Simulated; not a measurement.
A structure of (C)7/(BN)7 zinc blende (110) superlattice on BN -1.0% off equilibrium:

```xyz
28
Lattice="2.5374 0.0000 0.0000 0.0000 3.5885 0.0000 0.0000 0.0000 17.8148" Properties=species:S:1:pos:R:3 pbc="T T T"
C      0.0000     0.0000     0.0000
C      1.2687     0.8971     0.0000
C      1.2687     1.7942     1.2545
C      0.0000     2.6913     1.2545
C      0.0000     0.0000     2.5090
C      1.2687     0.8971     2.5090
C      1.2687     1.7942     3.7634
C      0.0000     2.6913     3.7634
C      0.0000     0.0000     5.0179
C      1.2687     0.8971     5.0179
C      1.2687     1.7942     6.2724
C      0.0000     2.6913     6.2724
C      0.0000     0.0000     7.5269
C      1.2687     0.8971     7.5269
B      1.2687     1.7942     8.7994
N      0.0000     2.6913     8.7994
B      0.0000     0.0000    10.0899
N      1.2687     0.8971    10.0899
B      1.2687     1.7942    11.3804
N      0.0000     2.6913    11.3804
B      0.0000     0.0000    12.6708
N      1.2687     0.8971    12.6708
B      1.2687     1.7942    13.9613
N      0.0000     2.6913    13.9613
B      0.0000     0.0000    15.2518
N      1.2687     0.8971    15.2518
B      1.2687     1.7942    16.5423
N      0.0000     2.6913    16.5423
```

All values below come from PBE (plane waves to 420 eV, PAW). No spin–orbit coupling. Its k-point mesh 9×7×2, Fermi–Dirac width 0.01 eV.

Task: What forces act on the atoms (eV/Å, in the order given), and what is the pressure?

Result: 
| atom | Fx | Fy | Fz |
|---|---|---|---|
| C1 | 0.000 | -0.038 | 0.112 |
| C2 | 0.000 | -1.159 | 0.351 |
| C3 | 0.000 | -0.190 | 0.138 |
| C4 | 0.000 | -0.391 | -0.356 |
| C5 | 0.000 | 0.179 | -0.076 |
| C6 | 0.000 | 0.060 | 0.072 |
| C7 | 0.000 | -0.039 | 0.000 |
| C8 | 0.000 | -0.120 | 0.000 |
| C9 | 0.000 | 0.179 | 0.076 |
| C10 | 0.000 | 0.060 | -0.072 |
| C11 | 0.000 | -0.190 | -0.138 |
| C12 | 0.000 | -0.391 | 0.356 |
| C13 | 0.000 | -0.038 | -0.112 |
| C14 | 0.000 | -1.159 | -0.351 |
| B15 | 0.000 | 0.083 | 0.540 |
| N16 | 0.000 | 1.145 | -0.006 |
| B17 | 0.000 | 0.227 | 0.005 |
| N18 | 0.000 | 0.267 | 0.397 |
| B19 | 0.000 | -0.155 | 0.001 |
| N20 | 0.000 | 0.001 | -0.094 |
| B21 | 0.000 | 0.041 | 0.000 |
| N22 | 0.000 | 0.060 | 0.000 |
| B23 | 0.000 | -0.155 | -0.001 |
| N24 | 0.000 | 0.001 | 0.094 |
| B25 | 0.000 | 0.227 | -0.005 |
| N26 | 0.000 | 0.267 | -0.397 |
| B27 | 0.000 | 0.083 | -0.540 |
| N28 | 0.000 | 1.145 | 0.006 |

Pressure: 3.29 GPa.
